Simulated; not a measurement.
Run on CaZrN₂ (R-3m in the reference geometry, R3m once one atom is moved; 4 atoms in the cell): relaxation of the atoms.

Level of theory: LDA (PW92), default PAW files made with PBE (plane waves).

The change in words: one atom moved by 0.15 angstrom; relax: default → atoms; relax.f_tol: default → 0.2 eV/Å. Reference geometry:
```xyz
4
Lattice="1.6488 0.9519 5.5787 -1.6488 0.9519 5.5787 0.0000 -1.9039 5.5787" Properties=species:S:1:pos:R:3 pbc="T T T"
Ca     0.0000     0.0000     0.0000
Zr     0.0000     0.0000     8.3680
N      0.0000     0.0000     3.9852
N      0.0000     0.0000    12.7508
```

Reference input (self-consistent single point, DFT, LDA (PW92), plane waves, default PAW files made with PBE): basis.ecutwfc = 420 eV; kpoints.mp_grid.grid = 9 9 9; hamiltonian.xc = lda; hamiltonian.pseudopotentials = {kind: paw} (the program's default PAW files); scf.occupations.method = fermi_dirac; scf.occupations.width = 0.02 eV. This run's input differs from it in these lines:

```diff
@@ -6,3 +6,3 @@
   atoms:
-    - { symbol: Ca, position: [0.000000, 0.000000, 0.000000] }
+    - { symbol: Ca, position: [0.008963, 0.008963, 0.008963] }
     - { symbol: Zr, position: [0.500000, 0.500000, 0.500000] }
@@ -19,2 +19,4 @@
   occupations: { method: fermi_dirac, width: 0.02 }
+relax:
+  f_tol: 0.2
 output:
```

Output (repeated stretches shortened):

```
   [... SCF lines of the steps left out ...]
relax step   1: F+E_penalty+E_count = -6604.60280382 eV  Δ(F+E_penalty+E_count) = +0.000e0 eV  max|allowed force component| = 1.872e0 eV/Å  Δτ_max = 0.0000 Å  (6 SCF iters, dr2 threshold 1.00e-4 eV, accepted)
relax step   2: F+E_penalty+E_count = -6604.46055810 eV  Δ(F+E_penalty+E_count) = +1.422e-1 eV  max|allowed force component| = 3.264e0 eV/Å  Δτ_max = 0.1950 Å  (6 SCF iters, dr2 threshold 1.00e-4 eV, rejected (line search))
relax step   3: F+E_penalty+E_count = -6604.72883624 eV  Δ(F+E_penalty+E_count) = -1.260e-1 eV  max|allowed force component| = 1.689e-1 eV/Å  Δτ_max = 0.0975 Å  (7 SCF iters, accepted)
the relaxation is at rest under the 6 symmetry operations that the run kept from its start: a minimum is not shown …
Free energy (F): -6604.728836 eV
Internal energy: -6604.728836 eV  (E = F + TS)
E sigma→0 (E₀):  -6604.728836 eV
Entropy (-TS):   -0.000000 eV (-0.000 meV/atom)
Fermi energy:    12.003712 eV
--- Forces (eV/Å), atoms counted from 1 ---
  atom   1  Ca     0.00000000     0.00000001    -0.08551636
  atom   2  Zr     0.00000000     0.00000000    -0.02709140
  atom   3  N      0.00000000    -0.00000001     0.16895734
  atom   4  N     -0.00000000     0.00000000    -0.05629449
--- Stress (GPa, compression-positive) ---
       -5.920719       0.000000      -0.000000
   [... lines left out ...]
  atoms:
    - { symbol: Ca, position: [0.003137138771074243, 0.003137138771074243, 0.003137138771074252] }
    - { symbol: Zr, position: [0.5025730556358261, 0.5025730556358261, 0.5025730556358262] }
    - { symbol: N, position: [0.23934713738018426, 0.23934713738018426, 0.2393471373801843] }
    - { symbol: N, position: [0.7639056682129153, 0.7639056682129153, 0.7639056682129155] }
```

The run converged to its loose force threshold of 0.2 eV/Å, so the atoms stop short of full relaxation. 

Summary of the result:
| Item | Value |
|---|---|
| Free energy E − TS (on the zero of these files) | -6604.7288 eV |
| Gap on the k-point mesh | 0.44 eV |
| Pressure | -5.92 GPa |
| Largest force (vector length) | 0.169 eV/Å |
| Relaxation steps | 3 |

The starting cell comes from a database of computed structures (which also holds hypothetical and non-ambient phases and stackings), without a prior relaxation at this level. Its lattice was rescaled by up to half a per cent. For this run, on top of that: one atom moved by 0.15 angstrom. The relaxation keeps the symmetry of its start, so its end need not be a minimum. The program's pressure includes its estimate of the finite-basis (Pulay) stress.

Keys are those of the program.
